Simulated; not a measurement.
## MoSe₂ in the 2H-MoS2 type structure (space group P6_3/mmc, No. 194; layered, stacked along the Cartesian z axis)

```
CELL_PARAMETERS angstrom
      3.27700     0.00000     0.00000
     -1.63850     2.83796     0.00000
      0.00000     0.00000    12.73101
ATOMIC_POSITIONS crystal
  Mo 0.33333 0.66667 0.25000
  Mo 0.66667 0.33333 0.75000
  Se 0.33333 0.66667 0.61852
  Se 0.66667 0.33333 0.11852
  Se 0.66667 0.33333 0.38148
  Se 0.33333 0.66667 0.88148
```

The values are results of PBE-D3(BJ), spin-orbit coupling left out, earlier PAW set, not measurements. k-mesh 12×12×3 (Γ-centred); smearing 0.05 eV (Fermi–Dirac).

| Quantity | Result |
|---|---|
| Volume per atom | 19.73 Å³ |
| Density | 7.12 g/cm³ |
| Band gap | 0.74 eV, indirect, Γ → K–Γ (47 % along) |
| Electron mass (principal values) | 0.47, 0.47, 0.67 mₑ |
| Hole mass (principal values) | 0.75, 0.75, 1.6 mₑ |
| Total energy | -5299.214 eV/atom (σ→0; compares only within this code and set-up) |

Masses are band curvatures over ±0.01 Å⁻¹ around the edge. Gaps are Kohn–Sham eigenvalue differences; semilocal functionals usually give less than the measured gap. No phonon test of stability was made.
